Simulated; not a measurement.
# PtS2 in the CdI2 type structure (space group P-3m1, No. 164; layered)

```yaml
crystal:
  lattice:
    - [3.55931, 0.00000, 0.00000]
    - [-1.77966, 3.08245, 0.00000]
    - [0.00000, 0.00000, 4.38472]
  atoms:
    - { symbol: Pt, position: [0.00000, 0.00000, 0.00000] }
    - { symbol: S, position: [0.66667, 0.33333, 0.27118] }
    - { symbol: S, position: [0.33333, 0.66667, 0.72882] }
```

Computed with Kohn–Sham DFT with the PBEsol-D3(BJ) functional, run with PAW and 420 eV plane waves, spin-orbit coupling left out. k-mesh 15×15×11 (Γ-centred); smearing 0.05 eV (Fermi–Dirac).

* **Volume per atom**: 16.04 Å³
* **Density**: 8.95 g/cm³
* **Band gap**: zero
* **Total energy**: -4718.693 eV/atom (σ→0; compares only within this code and set-up)

Whether these cells are dynamically stable was not tested. The final runs are not spin-polarised. PBEsol-D3(BJ) pulls the layers of PtS2 much too close together: the c axis comes out far shorter than the measured one, and the density too high. The zero gap belongs to this collapsed cell; real bulk PtS2 is a semiconductor.
